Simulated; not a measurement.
Step 1 of the relaxation of Sn on the Ga site in beta Ga2O3 (PBE cell), charge +1: positions (Å) and forces (eV/Å). All values below come from HSE06, PAW (plane waves to 420 eV). Γ-point k-points, no spin polarisation. The relaxation began from a geometry prepared with PBE, with small random moves. Other starts of this defect can end lower.

```
160
Lattice="12.4550 0.0000 0.0019 0.0000 12.3337 0.0000 -2.7845 0.0000 11.4200" Properties=species:S:1:pos:R:3:forces:R:3 pbc="T T T"
Ga    -0.0413    -0.0286     4.5589    0.4653    0.2879    0.2459
Sn     1.5386     1.5380     1.7783   -0.2854    0.0732    0.8297
Ga     3.3117    -0.0312     3.9610    0.1701   -0.0096    0.0797
Ga     4.8613     1.5289     1.1548    0.5718    0.2790    0.1174
Ga     6.2610     1.5407     4.5453   -0.1423   -0.1107   -0.1077
Ga     7.7718    -0.0078     1.7969   -0.0975    0.0378   -0.0812
Ga     9.5183     1.5421     3.9187   -0.0272    0.0102   -0.0317
Ga    10.9829    -0.0652     1.1393    0.3729    0.6126    0.3190
O     -0.9662     1.5230     4.2357   -0.3699    0.1978   -0.0789
O      1.9008    -0.0434     0.5956   -0.3351   -0.3005   -0.3977
O      1.3492    -0.0029     3.2430    0.2771   -0.0380   -0.0766
O      3.5012     1.5656     2.4668   -0.1166   -0.1593    0.0242
O      2.9633     1.5567     5.0499    0.3559   -0.2061    0.3790
O      5.8283    -0.0148     1.4757   -0.1645    0.0077   -0.1133
O      5.2596    -0.0092     4.2450   -0.0434    0.1120    0.0601
O      8.1041     1.5401     0.6217   -0.1887    0.0023    0.0912
O      7.6123     1.5381     3.2208    0.0218    0.0027    0.1467
O      9.6736    -0.0070     2.4847    0.1324   -0.0400   -0.0963
O      9.1977    -0.0027     5.0869    0.2438    0.0659   -0.0853
O     11.9949     1.5534     1.4365   -0.6438   -0.3933   -0.2137
Ga    -1.3934     0.0105    10.1896    0.2355   -0.9914    0.1466
Ga     0.1528     1.5362     7.5041    0.0759    0.0173   -0.1210
Ga     1.9126    -0.0049     9.6303   -0.0003    0.0105   -0.0016
Ga     3.4282     1.5411     6.8815    0.0290    0.1003   -0.1968
Ga     4.8516     1.5390    10.2495   -0.0340    0.0113   -0.1027
Ga     6.3710    -0.0021     7.4967    0.0600   -0.0624    0.0272
Ga     8.1287     1.5405     9.6119   -0.0995   -0.0826   -0.1221
Ga     9.6616     0.0002     6.8798   -0.0424   -0.0833    0.1234
O     -2.3727     1.5129     9.9749   -0.0547    1.1143    0.0566
O      0.4992    -0.0007     6.3317   -0.3199   -0.0717   -0.0539
O     -0.0046     0.0009     8.9258   -0.0193    0.0485    0.1014
O      2.0658     1.5366     8.1945   -0.0156    0.0329   -0.0054
O      1.5663     1.5619    10.8130    0.0808   -0.2675   -0.3241
O      4.4232    -0.0015     7.1681   -0.0793    0.0794   -0.0994
O      3.8523    -0.0001     9.9614    0.0553   -0.0527    0.0543
O      6.7201     1.5394     6.3373   -0.2077   -0.0107   -0.0487
O      6.2097     1.5437     8.9258    0.0517   -0.0287    0.1125
O      8.2967    -0.0031     8.1951   -0.0168    0.0646   -0.0494
O      7.7729    -0.0048    10.7807    0.2409   -0.0829   -0.0501
O     10.6567     1.5395     7.1845   -0.0564    0.0581   -0.0849
Ga    -0.0462     3.0809     4.5646    0.6218    0.1348   -0.0476
Ga     1.5249     4.6809     1.7688    0.2579    0.1363    0.5029
Ga     3.3498     3.1093     3.9280   -0.1852    0.2943    0.2190
Ga     4.8216     4.6325     1.1689    0.1813   -0.0574    0.0962
Ga     6.2571     4.6318     4.5375   -0.1190    0.0269    0.0530
Ga     7.7640     3.0912     1.7953   -0.0209   -0.0748   -0.0437
Ga     9.5163     4.6321     3.9180    0.0220    0.0530   -0.0043
Ga    10.9878     3.1189     1.1201    0.3585    0.0381    0.7575
O     -0.9838     4.6268     4.2347   -0.0733    0.0562    0.0474
O      1.8638     3.1208     0.5768    0.0081    0.3294   -0.1355
O      1.3834     3.1213     3.2266   -0.2283   -0.3117    0.0152
O      3.4696     4.6333     2.4942   -0.2068   -0.1391   -0.2255
O      2.9576     4.6347     5.0934    0.3213   -0.0909   -0.0292
O      5.8273     3.0925     1.4712   -0.1561   -0.1128   -0.1045
O      5.2658     3.0832     4.2463    0.1197    0.0024    0.0681
O      8.1246     4.6220     0.6222   -0.2653    0.0076   -0.0300
O      7.6118     4.6234     3.2245    0.0192    0.0220    0.0467
O      9.6813     3.0871     2.4869    0.1086   -0.0054   -0.2019
O      9.1956     3.0853     5.0825    0.2914   -0.0906    0.1052
O     12.0743     4.6351     1.4522   -0.7199   -0.2717   -0.2116
Ga    -1.3681     3.1126    10.1965   -0.5364   -0.3024   -0.2969
Ga     0.1518     4.6303     7.5066    0.0886    0.0274   -0.1347
Ga     1.9094     3.0863     9.6285    0.1057    0.0912   -0.0355
Ga     3.4332     4.6276     6.8913   -0.0247    0.0109   -0.0654
Ga     4.8498     4.6209    10.2501   -0.0914    0.0603   -0.0697
Ga     6.3680     3.0810     7.4992    0.0413    0.0693    0.0211
Ga     8.1241     4.6327     9.6089   -0.0840    0.1236   -0.0616
Ga     9.6580     3.0822     6.8857    0.0476    0.0662   -0.0461
O     -2.3885     4.6384     9.9397    0.2586   -0.1429    0.1252
O      0.4976     3.0842     6.3385   -0.3669   -0.0735   -0.1308
O     -0.0125     3.0804     8.9217    0.0711   -0.0102    0.0940
O      2.0619     4.6235     8.1958    0.0121   -0.0369    0.0250
O      1.5531     4.6213    10.8010    0.2224    0.0253   -0.0488
O      4.4302     3.0854     7.1673   -0.1906   -0.1334   -0.0839
O      3.8487     3.0765     9.9569    0.1341    0.0954    0.0636
O      6.7267     4.6208     6.3326   -0.2657    0.0221   -0.0059
O      6.2124     4.6220     8.9307   -0.0101    0.0021    0.0662
O      8.2987     3.0813     8.1971    0.0046   -0.0463   -0.0270
O      7.7796     3.0859    10.7769    0.1864    0.0012   -0.3055
O     10.6617     4.6261     7.1724   -0.0996   -0.1340   -0.0539
Ga     0.0066     6.1680     4.5420    0.1176    0.0300   -0.0446
Ga     1.5396     7.7037     1.7914    0.1316   -0.0526    0.0460
Ga     3.3055     6.1722     3.9208   -0.0777    0.0061    0.0676
Ga     4.8243     7.7043     1.1743    0.0900    0.0599    0.0490
Ga     6.2485     7.7059     4.5380   -0.1109    0.0269   -0.0405
Ga     7.7685     6.1660     1.7937    0.0135    0.0615   -0.0867
Ga     9.5260     7.7034     3.9160   -0.0750    0.0678    0.0252
Ga    11.0504     6.1723     1.1674    0.0194    0.0176    0.0837
O     -0.9869     7.7109     4.2378    0.1637   -0.0422    0.0866
O      1.8858     6.1797     0.6122   -0.1991   -0.0455   -0.1010
O      1.3809     6.1688     3.2257   -0.0620    0.0321   -0.0362
O      3.4575     7.7033     2.4851   -0.0269    0.0531   -0.0343
O      2.9476     7.7109     5.0883    0.3038   -0.0058    0.0570
O      5.8225     6.1671     1.4741   -0.0715   -0.0290   -0.1169
O      5.2450     6.1656     4.2468    0.1879    0.0264    0.0930
O      8.1091     7.7042     0.6172   -0.2470    0.0398    0.0484
O      7.6125     7.7046     3.2244   -0.0440    0.0212    0.0586
O      9.6838     6.1632     2.4867    0.1295   -0.0024   -0.1437
O      9.1862     6.1693     5.0888    0.2607   -0.0457    0.0604
O     12.0589     7.7067     1.4638   -0.2138    0.0670   -0.0914
Ga    -1.3792     6.1751    10.2371   -0.0575    0.0241   -0.0655
Ga     0.1477     7.7034     7.5040    0.0799    0.0506   -0.0755
Ga     1.9069     6.1717     9.6311   -0.0103   -0.0554    0.0161
Ga     3.4247     7.7073     6.8890    0.0929   -0.0528   -0.1246
Ga     4.8501     7.7080    10.2414   -0.1240   -0.0656    0.0777
Ga     6.3688     6.1698     7.4972    0.0633   -0.0720   -0.0129
Ga     8.1243     7.7092     9.6218    0.0083   -0.0702   -0.0014
Ga     9.6647     6.1640     6.8862   -0.0466    0.0996   -0.0213
O     -2.3812     7.7038     9.9479    0.0721    0.1131    0.0873
O      0.4989     6.1622     6.3318   -0.3208    0.0489   -0.0313
O     -0.0095     6.1628     8.9360   -0.0218   -0.0010    0.0587
O      2.0666     7.7074     8.1959   -0.0909    0.0003    0.0296
O      1.5609     7.7084    10.8037    0.2427   -0.0146   -0.0624
O      4.4278     6.1652     7.1780   -0.0891    0.0866   -0.0643
O      3.8446     6.1650     9.9566    0.1902   -0.0595    0.0967
O      6.7173     7.7059     6.3333   -0.2580    0.0354   -0.0358
O      6.2107     7.7054     8.9349    0.0796    0.0334   -0.0030
O      8.2914     6.1701     8.1930   -0.0053   -0.0310   -0.0518
O      7.7889     6.1661    10.7959    0.2496   -0.0105    0.0191
O     10.6641     7.7055     7.1810   -0.1871    0.0655   -0.1150
Ga     0.0095     9.2480     4.5385    0.0154   -0.1636    0.0476
Ga     1.5168    10.7047     1.8122    0.3267    0.1846   -0.1404
Ga     3.3104     9.2412     3.9260   -0.0262   -0.1132    0.0025
Ga     4.8174    10.7850     1.1712    0.0526   -0.0544    0.0261
Ga     6.2578    10.7810     4.5378   -0.1237    0.0346    0.0999
Ga     7.7633     9.2472     1.7903    0.0846   -0.0752   -0.0503
Ga     9.5169    10.7834     3.9189   -0.0889   -0.1088    0.0279
Ga    11.0483     9.2419     1.1658   -0.0594   -0.2082    0.1510
O     -0.9863    10.7857     4.2376   -0.1501   -0.3195    0.0089
O      1.8937     9.2348     0.6121   -0.3612   -0.0549   -0.0444
O      1.3839     9.2490     3.2237   -0.1375    0.0018    0.0893
O      3.4298    10.7875     2.4680    0.0983    0.1608    0.1757
O      2.9572    10.7803     5.0926    0.2293    0.0639    0.0675
O      5.8226     9.2499     1.4663   -0.1515    0.0009   -0.0629
O      5.2424     9.2526     4.2440    0.1966   -0.1000    0.0683
O      8.1224    10.7896     0.6177   -0.2349    0.0121    0.0981
O      7.6105    10.7888     3.2283    0.0625   -0.0040   -0.0313
O      9.6844     9.2496     2.4888    0.0894    0.0194   -0.1818
O      9.1794     9.2485     5.0871    0.2905   -0.0064    0.0691
O     12.0538    10.7795     1.4884   -0.3222    0.1308   -0.2523
Ga    -1.3835     9.2448    10.2361    0.0320    0.0058   -0.0411
Ga     0.1539    10.7847     7.5022    0.0292   -0.0468   -0.0515
Ga     1.9054     9.2434     9.6299   -0.0044    0.0362    0.0282
Ga     3.4338    10.7878     6.8997    0.0059   -0.0589   -0.0809
Ga     4.8495    10.7851    10.2491   -0.0413    0.0945   -0.0743
Ga     6.3681     9.2458     7.5015    0.0429    0.0070   -0.0497
Ga     8.1201    10.7755     9.6110    0.0292    0.0772   -0.0971
Ga     9.6571     9.2482     6.8827    0.0969   -0.0150    0.0048
O     -2.3871    10.7802     9.9477    0.2079    0.2201    0.1490
O      0.4992     9.2471     6.3255   -0.2952    0.0330    0.0210
O     -0.0077     9.2488     8.9293   -0.0673    0.0060    0.1023
O      2.0665    10.7949     8.1980   -0.0344   -0.0180   -0.0177
O      1.5595    10.7894    10.7987    0.2655    0.0717   -0.0201
O      4.4263     9.2464     7.1729   -0.0763    0.0017   -0.0559
O      3.8525     9.2510     9.9527    0.0346   -0.0525    0.0625
O      6.7260    10.7854     6.3354   -0.2911    0.0557   -0.0812
O      6.2071    10.7893     8.9241    0.0079    0.0055    0.1183
O      8.2907     9.2524     8.1923   -0.0182   -0.0546    0.0057
O      7.7845     9.2524    10.7973    0.2632   -0.0256    0.0236
O     10.6585    10.7939     7.1768   -0.0532   -0.0514   -0.0950
```

The cell's energy here lies 0.48 eV above the relaxed end, reached after 5 steps.
